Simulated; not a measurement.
Starting geometry of a relaxation of a model of amorphous Si$_{22}$O$_{39}$F$_{10}$, as a machine-learned potential (CHGNet) left it. It is a model cell: composition and starting density were chosen by hand, and all elements were melted together.

```
F10O39Si22
1.0
   10.34108     0.00000     0.00000
    0.00000    10.34108     0.00000
    0.00000     0.00000    10.34108
Si O F
22 39 10
Direct
  0.92293   0.42113   0.03631
  0.20714   0.21133   0.44962
  0.51116   0.03402   0.12948
  0.15748   0.81692   0.16237
  0.32495   0.55158   0.15423
  0.64221   0.27043   0.26669
  0.32096   0.94973   0.35613
  0.97304   0.20032   0.65391
  0.65160   0.91138   0.90836
  0.41974   0.67403   0.69396
  0.03793   0.46790   0.76563
  0.00308   0.76484   0.66572
  0.26459   0.90520   0.74045
  0.98637   0.58572   0.44879
  0.66102   0.62445   0.80685
  0.15176   0.29593   0.15518
  0.72009   0.51525   0.54982
  0.25241   0.05349   0.99470
  0.90948   0.67574   0.18010
  0.24021   0.46665   0.57885
  0.87106   0.01693   0.75128
  0.54437   0.46647   0.33011
  0.50941   0.58790   0.78955
  0.00452   0.62309   0.74141
  0.86114   0.49772   0.48461
  0.18433   0.89574   0.29672
  0.23262   0.67800   0.16332
  0.40224   0.08672   0.02986
  0.98660   0.60391   0.29498
  0.53138   0.31112   0.37636
  0.76820   0.01023   0.87053
  0.43834   0.96738   0.25214
  0.17040   0.17698   0.05107
  0.00458   0.34985   0.14903
  0.07870   0.18359   0.53820
  0.13364   0.85120   0.67357
  0.97692   0.72872   0.51464
  0.00178   0.10654   0.78471
  0.00417   0.79247   0.13301
  0.20877   0.91373   0.05161
  0.87619   0.56625   0.07438
  0.68425   0.76001   0.88214
  0.33400   0.77002   0.78516
  0.18890   0.44477   0.72683
  0.25049   0.41647   0.12527
  0.89236   0.86472   0.71508
  0.95535   0.35415   0.68863
  0.59908   0.15629   0.17159
  0.41294   0.53803   0.28437
  0.16809   0.24935   0.30306
  0.34717   0.58156   0.58956
  0.02177   0.43757   0.91659
  0.29623   0.08320   0.43284
  0.64401   0.42162   0.20951
  0.60585   0.93056   0.05730
  0.24412   0.02314   0.84120
  0.61331   0.55439   0.44063
  0.12064   0.51519   0.48796
  0.73034   0.62174   0.66510
  0.83735   0.11519   0.62586
  0.28865   0.32940   0.51823
  0.51892   0.76323   0.61418
  0.77607   0.73874   0.22701
  0.80902   0.32104   0.00472
  0.53346   0.95275   0.81600
  0.35497   0.97417   0.63635
  0.67719   0.38051   0.61380
  0.36675   0.83018   0.44263
  0.42166   0.57673   0.03595
  0.72165   0.50826   0.88765
  0.77879   0.22959   0.32677
```

Level of theory: PBE, scalar-relativistic without spin-orbit coupling (plane waves to 420 eV, PAW). Sampling: the zone centre alone; Fermi-Dirac width 0.02 eV; no spin polarisation. The cell may change its volume and shape.

Cut-offs for bonds: Si-Si 2.60 Å, Si-O 1.90 Å, Si-F 1.82 Å, O-O 1.58 Å, O-F 1.48 Å, F-F 1.37 Å. Two cations that share two anions don't count as bonded, nor two that share one unless they lie closer than Si-Si 2.38 Å.

What does the relaxation do?

The energy falls by 36 meV/atom in 42 steps, and the largest force component goes from 0.59 to 0.028 eV/Å. The run converged. The volume changes by +12.9 %, to 1248.7 Å³ (the energy change holds a step of up to some meV/atom where a fresh plane-wave basis is taken at the new cell). Stress components of up to 0.1 GPa stay. Mean coordination at one set of cut-offs (metal atoms count anions alone where O, N, F or Cl are present): Si 4.00 to 4.00, O 2.00 to 2.00, F 1.00 to 1.00.

Which 6 atoms move most, and how (Å, apart from the cell's own change and a common shift)?


```csv
atom,dx,dy,dz
F68,1.00,1.61,0.16
O26,1.39,-0.43,0.31
O39,1.07,-0.15,0.98
F66,-1.40,0.24,0.14
O41,1.23,0.06,0.21
F63,1.06,0.39,-0.51
```
